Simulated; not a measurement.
## (AlSb)7/(HgSe)7 zinc blende (110) superlattice on AlSb (the substrate's cell is 0.1 % off cubic on its mesh, so the two in-plane strains differ)

A (110) superlattice of 7 layers of AlSb and 7 of HgSe (both in the zinc blende type), in-plane lattice that of AlSb; the cell holds Al7Sb7Hg7Se7; the substrate's cell, relaxed on its own mesh, departs from cubic by 0.1 %.

The numbers are results of PBE (plane waves to 420 eV, PAW), not measurements. Scalar-relativistic, without spin–orbit coupling; with elements this heavy it can move edges by tenths of an eV. Its k-point mesh 7×5×1, Fermi–Dirac width 0.01 eV.

```
Property                                                                                          Result
-----------------------------------------------------------------------  -------------------------------
period                                                                                           30.92 Å
in-plane lattice vector                                                                          4.404 Å
strain of bulk HgSe held on this lattice, in plane and along the normal  -0.52 and -0.65 %, then +0.58 %
PBE gap of the superlattice over the mesh and listed points off it                         under 0.05 eV
```

```xyz
28
Lattice="4.4035 0.0000 0.0000 0.0000 6.2199 0.0000 0.0000 0.0000 30.9180" Properties=species:S:1:pos:R:3 pbc="T T T"
Al     0.0000    -0.1910    -0.1079
Sb     2.2018     1.3275     0.0639
Al     2.2018     2.9129     2.2143
Sb     0.0000     4.4693     2.1274
Al     0.0000    -0.2047     4.3542
Sb     2.2018     1.3526     4.3968
Al     2.2018     2.9127     6.5804
Sb     0.0000     4.4715     6.5804
Al     0.0000    -0.2047     8.8066
Sb     2.2018     1.3526     8.7640
Al     2.2018     2.9129    10.9465
Sb     0.0000     4.4693    11.0335
Al     0.0000    -0.1910    13.2687
Sb     2.2018     1.3275    13.0969
Hg     2.2018     3.1185    15.1757
Se     0.0000     4.8202    15.3737
Hg     0.0000     0.2851    17.6054
Se     2.2018     1.8210    17.5967
Hg     2.2018     3.3425    19.8358
Se     0.0000     4.9091    19.7971
Hg     0.0000     0.2112    22.0394
Se     2.2018     1.7874    22.0394
Hg     2.2018     3.3425    24.2430
Se     0.0000     4.9091    24.2817
Hg     0.0000     0.2851    26.4735
Se     2.2018     1.8210    26.4822
Hg     2.2018     3.1185    28.9031
Se     0.0000     4.8202    28.7052
```
